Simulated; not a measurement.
Quick settings and what they miss: SiC (P6_3mc, 16 atoms in the cell)

Self-consistent single point.

```xyz
16
Lattice="3.0283 0.0000 0.0000 -1.5141 2.6225 0.0000 0.0000 0.0000 19.8056" Properties=species:S:1:pos:R:3 pbc="T T T"
Si     0.0000     1.7484    17.3339
Si     1.5141     0.8742     7.4311
Si     0.0000     1.7484    12.3783
Si     1.5141     0.8742     2.4755
Si     0.0000     0.0000     0.0018
Si     0.0000     0.0000     9.9046
Si     1.5141     0.8742    14.8562
Si     0.0000     1.7484     4.9534
C      0.0000     1.7484     6.8157
C      1.5141     0.8742    16.7185
C      1.5141     0.8742     4.3319
C      0.0000     1.7484    14.2347
C      0.0000     0.0000    11.7616
C      0.0000     0.0000     1.8588
C      0.0000     1.7484    19.1903
C      1.5141     0.8742     9.2875
```

Level of theory: PBE, PAW files (plane waves).

Base settings: basis.ecutwfc = 420 eV; kpoints.mp_grid.grid = 6 6 1; hamiltonian.xc = pbe; hamiltonian.pseudopotentials = {kind: paw} (the program's default PAW files); scf.occupations.method = fixed.

Tight run (finer mesh or higher cutoff; not a proven limit): basis.ecutwfc: 420 eV → 590 eV; kpoints.mp_grid.grid: 6 6 1 → 9 9 2; scf.convergence.dr2_threshold: default (1e-07 eV) → 1e-09 eV. It gave top of the valence band (on the code's own zero) 10.17 eV; gap on the k-point mesh 1.86 eV; pressure 15.94 GPa; largest force (vector length) 0.026 eV/Å.

Quick runs, as changes from the base:
- A: the base itself
- B: basis.ecutwfc: 420 eV → 250 eV; kpoints.mp_grid.grid: 6 6 1 → 3 3 3
- C: kpoints.mp_grid.grid: 6 6 1 → 4 4 4; hamiltonian.xc: pbe → lda; scf.occupations.method: fixed → methfessel_paxton; scf.occupations.width: default → 0.2 eV [LDA (PW92)]

Dashes: energy of C, another energy zero.

Gaps are read on each run's own mesh, which may miss the band edges.

† marks runs with another functional, U, potentials or spin treatment: their distance from the tight run is not a convergence error alone.

The count of work is k-points × plane waves × bands × iterations; it is no time. 

Pressures in the table are the program's without its Pulay estimate, at a fixed set of plane waves; the tight run's value above holds the estimate.

The starting cell comes from a database of computed structures (which also holds hypothetical and non-ambient phases and stackings), without a prior relaxation at this level. Its lattice was rescaled by a random factor within 2.5 % of one. In the base run, with a pressure of about 16 GPa the cell is away from its equilibrium volume at this level.

```csv
run,energy less tight (meV/atom),pressure less tight (GPa),largest miss in a force vector (eV/Å),gap on the mesh less tight (eV),count of work / tight
A,3.9,-0.09,0.007,-0.121,0.16
B,348.8,-13.09,0.136,0.775,0.061
C†,–,-8.36,0.053,-0.185,0.22
```

The base run finds a smaller gap than the tight one, whose mesh may miss a band edge.

Among the runs at the tight run's level, the energy misses run from 3.9 to 348.8 meV/atom.

Left out of this page: 1 run of the series outside the window shown, repeating another row's setting, or not comparable; 2 runs of the series unsound by tests on forces, stress, charge or solver warnings.

Keys are those of the program.
